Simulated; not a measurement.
# Competing hops of Al-vacancy pair in epsilon TaN, neutral cell

Defect migration in epsilon TaN: Al-vacancy pair (Al on one host Ta site, one Ta site vacant), neutral cell. Level of theory: PBE, PAW (plane waves to 420 eV).

Cell of 72 host sites held at the relaxed PBE lattice; a 2×2×3 k-point mesh shifted by half a step along c; Fermi-Dirac width 0.10 eV, spin-restricted; finite-size errors left in. No zero-point or tunnelling terms. Spin-orbit coupling is left out. Forms of the defect that were not tried may lie lower.

Barriers: single points on a 4×4×4 k-point mesh shifted by half a step along c at the bands' geometries. The two exchanges run on different Ta sublattices: in the first row the vacant Ta site has six N neighbours, in the second three.

```
Route                                                                                               Start site over the lowest site run (eV)  Hop (Å)  Forward barrier (eV)  Backward barrier (eV)  Neighbours at the start                                                       Neighbours at the saddle                        Saddle order  Forward, on the band's own sampling (eV)
--------------------------------------------------------------------------------------------------  ----------------------------------------  -------  --------------------  ---------------------  -----------------------  -----------------------------------------------------------------------------  ----------------------------------  ----------------------------------------
direct exchange of Al with the vacancy (Al-vacancy distance between ideal sites 2.92 Å throughout)                                      0.81     1.83                  0.28                   0.28            3 N at 1.90 Å                                                                  3 N at 1.77 Å  not checked, on a symmetry element                                      0.27
direct exchange of Al with the vacancy (Al-vacancy distance between ideal sites 2.92 Å throughout)                                      0.00     3.59                  1.97                   1.97            3 N at 1.95 Å  2 N at 2.35, 2 N at 2.36, 2 N at 2.47 Å  not checked, on a symmetry element                                      1.98
```

Paths come from CI-NEB runs. Of the routes that converged and passed our checks, the lowest saddle point lies 1.09 eV above the lowest of the sites run (direct exchange of Al with the vacancy (Al-vacancy distance between ideal sites 2.92 Å throughout)); this saddle point belongs to the first row, and no route between the two rows' start sites is given here, so 1.09 eV is not a barrier for leaving the lowest site. Other sites, such as split forms, and other routes may lie lower. A band can be held on a symmetry element, so unchecked saddle points there may be too high. A further band (a nearby Ta atom hops along c onto the vacant site, 2.77 Å; the vacancy moves away from its Al and ends beside the Al's periodic image, as the cell is only three Ta sites long along c) gave 1.62 eV forward on its own sampling, 1.62 eV above the lowest site run, but a shoulder points to a second hump between its images, so it is not taken as a result.
